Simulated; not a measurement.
Start from CdTe in the zinc blende structure (space group F-43m, No. 216; a = 6.618 Å).

The other end (x = 1) is HgTe in the zinc blende structure (space group F-43m, No. 216): 36.77 Å³/atom, gap zero.

Method: DFT with PBE, PAW potentials and a 420 eV plane-wave cutoff, spin-orbit coupling left out.

Hg replaces a fraction x of Cd; each row is one arrangement (x, atoms in the cell, starting space group or random), fully relaxed.

One change was made to it. Results:

```json
[
 {"quantity": "band gap", "base": "0.59 eV", "after": "zero"},
 {"quantity": "volume per atom", "base": "36.23 Å³", "after": "36.50 Å³"},
 {"quantity": "mean first-shell distances", "base": "–", "after": "Cd–Te 2.867 Å (end compound 2.866 Å), Hg–Te 2.879 Å (end compound 2.880 Å)"}
]
```

Question: What was done to the base?
(A) x(Hg) = 0.75, 8 atoms, Pmm2
(B) x(Hg) = 0.5, 8 atoms, I-42d
(C) x(Hg) = 0.75, 8 atoms, R3m

Answer: B, x(Hg) = 0.5, 8 atoms, I-42d. For comparison, the mean first-shell distances in the other runs: x(Hg) = 0.75, 8 atoms, Pmm2 gives Cd–Te 2.869 Å (end compound 2.866 Å), Hg–Te 2.879 Å (end compound 2.880 Å); x(Hg) = 0.75, 8 atoms, R3m gives Cd–Te 2.871 Å (end compound 2.866 Å), Hg–Te 2.878 Å (end compound 2.880 Å).

These are small ordered cells, not random alloys; other orderings at the same x differ. With Hg and Te present, leaving out spin-orbit coupling can change the band edges. Whether these cells are dynamically stable was not tested. The final runs are not spin-polarised. The zero or small gap of CdHgTe2, HgTe and CdHg3Te4 can change with the level of theory.
